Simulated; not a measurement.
**MoS2 (space group P6_3/mmc, No. 194; layered, stacked along the Cartesian z axis)**

```
MoS2
1.0
    3.10900     0.00000     0.00000
   -1.55450     2.69247     0.00000
    0.00000     0.00000    11.70898
Mo S
2 4
Direct
  0.66667   0.33333   0.25000
  0.33333   0.66667   0.75000
  0.66667   0.33333   0.88351
  0.33333   0.66667   0.38351
  0.33333   0.66667   0.11649
  0.66667   0.33333   0.61649
```

Computed with PBEsol-D3(BJ) (plane waves to 420 eV, PAW, no spin-orbit coupling). Γ-centred 12×12×3 mesh, Fermi–Dirac width 0.05 eV.

| Quantity | Result |
|---|---|
| Volume per atom | 16.34 Å³ |
| Density | 5.42 g/cm³ |
| Band gap | 0.52 eV, indirect, Γ → K–Γ (44 % along) |
| Hole mass | 1.1 mₑ along c, 0.50 mₑ across |
| Total energy | -2223.776 eV/atom (σ→0; compares only within this code and set-up) |

Effective masses come from finite differences of ±0.01 Å⁻¹. Whether these cells are dynamically stable was not tested.

The program is a quantum-chemistry and plane-wave code.
